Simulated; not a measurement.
Consider a 20-atom cell of (La,Ce)(W,Ta)N3 started in the polar rhombohedral perovskite structure, site fractions La 0.250, Ce 0.750, W 0.250, Ta 0.750, short-range order -0.33 in the first shell of the mixed sites (0 is random, a negative value favours unlike neighbours), space group P1 at the end. Its start:

```yaml
crystal:
  lattice:
    - [-2.84545, -1.64307, -4.65716]
    - [-2.84529, 4.92747, 0.00053]
    - [5.68800, 3.28299, -4.65427]
  atoms:
    - { symbol: Ce, position: [0.44520, 0.50458, 0.96846] }
    - { symbol: Ce, position: [0.95291, 0.99382, 0.47918] }
    - { symbol: La, position: [0.43075, 0.50222, 0.46672] }
    - { symbol: Ce, position: [0.94537, 0.99732, 0.96651] }
    - { symbol: Ta, position: [0.92102, 0.50121, 0.71505] }
    - { symbol: Ta, position: [0.42820, 0.99968, 0.20960] }
    - { symbol: W, position: [0.92384, 0.49903, 0.21250] }
    - { symbol: Ta, position: [0.42668, 0.00089, 0.71094] }
    - { symbol: N, position: [0.18018, 0.28796, 0.14801] }
    - { symbol: N, position: [0.69145, 0.78968, 0.65435] }
    - { symbol: N, position: [0.89564, 0.41553, 0.44324] }
    - { symbol: N, position: [0.37293, 0.91362, 0.95262] }
    - { symbol: N, position: [0.10094, 0.78914, 0.23742] }
    - { symbol: N, position: [0.59612, 0.30469, 0.73995] }
    - { symbol: N, position: [0.88744, 0.58353, 0.95375] }
    - { symbol: N, position: [0.37584, 0.06703, 0.44986] }
    - { symbol: N, position: [0.61328, 0.70519, 0.22280] }
    - { symbol: N, position: [0.09667, 0.19882, 0.73466] }
    - { symbol: N, position: [0.68438, 0.22315, 0.14753] }
    - { symbol: N, position: [0.17765, 0.72292, 0.66007] }
```

Levels used, each named beside its values: PBE (plane waves to 420 eV, PAW); PBE with spin-orbit coupling (plane waves to 420 eV, PAW); HSE06 (plane waves to 420 eV, PAW). Geometries and values that name no level are of the first. Values not marked SOC have no spin–orbit coupling; the runs are not spin-polarised; cerium has no Hubbard term. Its k-point mesh 4×4×3, Fermi–Dirac width 0.01 eV. HSE06 ran on meshes of its own (3×3×2); its edges and gaps are taken over the mesh and over extra points off it, mostly where PBE has its edges.

### Question
Predict the alloy's volume, bond lengths and gap.

### Answer
| Item | Result |
|---|---|
| volume per atom | 13.10 Å³ |
| Ce–N bonds | 2.763 Å on average, from 2.318 to 3.339 (29) |
| Ce–Ta bonds | 3.494 Å on average, from 3.241 to 3.756 (18) |
| N–Ta bonds | 2.095 Å on average, from 1.973 to 2.251 (18) |
| La–N bonds | 2.904 Å on average, from 2.458 to 3.389 (12) |
| check of the structure type | not passed: over a tenth of the atoms count other neighbours than the ideal type within 1.2 times their shortest bond (scaled by covalent radii), so no mixing enthalpy is given |
| PBE gap over the mesh and listed points off it | 0.93 eV |
| HSE06 gap (3×3×2 mesh) | 1.93 eV |
| PBE+SOC gap over the mesh and listed points off it | 0.84 eV |
